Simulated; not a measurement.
Here is the system:

End structure of monolayer GaS under +6 % biaxial strain:

```yaml
crystal:
  lattice:
    - [3.84724, 0.00000, 0.00000]
    - [-1.92362, 3.33180, 0.00000]
    - [0.00000, 0.00000, 24.00000]
  atoms:
    - { symbol: Ga, position: [0.33333, 0.66667, 0.55169] }
    - { symbol: Ga, position: [0.33333, 0.66667, 0.44832] }
    - { symbol: S, position: [0.66667, 0.33333, 0.59242] }
    - { symbol: S, position: [0.66667, 0.33333, 0.40757] }
```

Slab: 4 atoms; k 12x12x1, smearing 0.025 eV, dipole-corrected; all atoms relaxed; held to the start's symmetry, so lower structures may exist; no spin, no spin-orbit, no U.

### Question
What is the computed gap of the slab on its k-mesh (PBE)?

### Answer
1.11 eV

### Question
Estimate the highest filled level below the top vacuum level that PBE returns for this input.

### Answer
6.02 eV
